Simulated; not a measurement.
Start from SrCl$_{2}$ in the fluorite structure (space group Fm-3m, No. 225; a = 6.908 Å).

Structures relaxed with PBEsol/PAW, no spin-orbit coupling.

Base:

Simulated powder pattern, Cu Kα1, λ = 1.54056 Å (kinematic, ideal powder, no thermal factors, no anomalous dispersion; the 10 strongest lines at most, above 2 %, up to 2θ = 90°):

```tsv
2θ (°)	I/Imax (%)	hkl
22.27	75	(111)
36.77	100	(220)
43.41	39	(311)
52.98	16	(400)
58.16	16	(331)
66.22	32	(422)
70.82	12	(511)
78.22	10.0	(440)
82.55	12	(531)
89.70	15	(620)
```

After one change:

Simulated powder pattern, Cu Kα1, λ = 1.54056 Å (kinematic, ideal powder, no thermal factors, no anomalous dispersion; the 10 strongest lines at most, above 2 %, up to 2θ = 90°):

```json
[
 {"2θ (°)": "22.33", "I/Imax (%)": "75"},
 {"2θ (°)": "36.87", "I/Imax (%)": "100"},
 {"2θ (°)": "43.53", "I/Imax (%)": "39"},
 {"2θ (°)": "53.13", "I/Imax (%)": "16"},
 {"2θ (°)": "58.33", "I/Imax (%)": "16"},
 {"2θ (°)": "66.42", "I/Imax (%)": "32"},
 {"2θ (°)": "71.03", "I/Imax (%)": "12"},
 {"2θ (°)": "78.46", "I/Imax (%)": "10.0"},
 {"2θ (°)": "82.82", "I/Imax (%)": "12"},
 {"2θ (°)": "90.00", "I/Imax (%)": "15"}
]
```

Task: Which change produced these results?
A) pressure 1.5 GPa
B) pressure 0.3 GPa
C) pressure 7.5 GPa
D) pressure 5 GPa

Result: B, pressure 0.3 GPa. Its volume per atom is 27.25 Å³ against 27.47 Å³, and its space group is Fm-3m (No. 225).

Load acts through the strain it causes; cell and atoms are relaxed under it. No phonon test of stability was made. No other phases were tried under pressure.
